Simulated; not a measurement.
A geometry from early in the relaxation of the (110) surface of fcc Cu in its 1x1 cell, outermost plane spacing 1.28 Å in the ideal cut.

```yaml
crystal:
  lattice:
    - [2.56680, 0.00000, 0.00000]
    - [0.00000, 3.63000, 0.00000]
    - [0.00000, 0.00000, 26.50000]
  atoms:
    - { symbol: Cu, position: [0.50000, 0.50000, 0.30628] }
    - { symbol: Cu, position: [0.00000, 0.00000, 0.35471] }
    - { symbol: Cu, position: [0.50000, 0.50000, 0.40314] }
    - { symbol: Cu, position: [0.00000, 0.00000, 0.45157] }
    - { symbol: Cu, position: [0.50000, 0.50000, 0.50000] }
    - { symbol: Cu, position: [0.00000, 0.00000, 0.54843] }
    - { symbol: Cu, position: [0.50000, 0.50000, 0.59686] }
    - { symbol: Cu, position: [0.00000, 0.00000, 0.64529] }
    - { symbol: Cu, position: [0.50000, 0.50000, 0.69372] }
```

Set-up: 9 atoms, 10.3 Å thick at the start (thin: gaps and levels are the slab's own); mesh 15x10x1; 0.1 eV smearing; dipole correction on; one frame; symmetry of the start imposed; no spin, no spin-orbit, no U.

Task: Which of the free atoms feel forces over three tenths of the largest in PBE run with an electronic-structure code, and what are they?

Result: 

```json
[
 {"atom": "Cu1", "Fx (eV/Å)": "0.00", "Fy": "0.00", "Fz": "0.43"},
 {"atom": "Cu9", "Fx (eV/Å)": "0.00", "Fy": "0.00", "Fz": "-0.43"},
 {"atom": "Cu2", "Fx (eV/Å)": "0.00", "Fy": "0.00", "Fz": "-0.35"},
 {"atom": "Cu8", "Fx (eV/Å)": "0.00", "Fy": "0.00", "Fz": "0.35"}
]
```
